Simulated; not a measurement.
A stack in vacuum: In-slab (1×1) on MoSe2 (1×1), started at antiparallel, no shift (MoSe2 trigonal-prismatic (1H); In-slab four close-packed In layers in fcc-like stacking; facing atoms over hollows or bridges; layers strained to one cell); heights relaxed while symmetry held the sideways registry, with In over the centres of the MoSe2 hexagons; another registry can bind differently.

These are PBE+D3(BJ) (plane waves to 420 eV, PAW) values and carry that method's errors. Spin–orbit coupling is left out; the runs are not spin-polarised. Its k-point mesh 15×15×1, Fermi–Dirac width 0.05 eV. A dipole correction is on.

Problem. Predict its spacing, binding and band alignment.

Solution. 
- gap between facing atomic planes: 2.91 Å
- step of the vacuum level across the stack (top less bottom): -0.52 eV
- in-plane strain of In-slab against the same thin slab relaxed alone: -0.9 %
- interaction energy of the frozen layers: -42.6 meV/Å²
- interaction energy without the D3 term at this geometry: -4.6 meV/Å²
- work functions of the lower and upper faces: 4.22 and 3.69 eV
- electron and hole barriers of MoSe2, by shifting the isolated sheet's edges rigidly with the potential inside it: 0.48 and 1.08 eV
- work function of the free In-slab face: 3.74 eV
- electron barrier by the Schottky–Mott rule, from the layers frozen as in the stack: 0.03 eV
